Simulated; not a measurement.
The reference is Mg in the hcp (Mg type) structure (space group P6_3/mmc, No. 194; a = 3.1952 Å, c = 5.1966 Å; relaxed with 0.1 eV smearing). Axes: x lies along a and z along c of the hexagonal cell.

Calculations: PBE, no spin-orbit coupling.

Before the change:

| Item | Value |
|---|---|
| Shortest interatomic distance | 3.187 Å |

It is then changed as follows: the cell is compressed by 1.50 % along x with no lateral relaxation; the atoms relax in the strained cell.

### Question
Estimate the effect on the stress, shortest interatomic distance and energy relative to the base.

### Answer
The stress (xx, yy, zz, yz, xz, xy; compression positive) is (1.1, 0.4, 0.3, 0.0, 0.0, 0.0) GPa; the shortest interatomic distance drops by 0.0393 Å (3.187 Å → 3.147 Å); the energy grows by 1.1 meV/atom.

Stability against distortions was not tested.
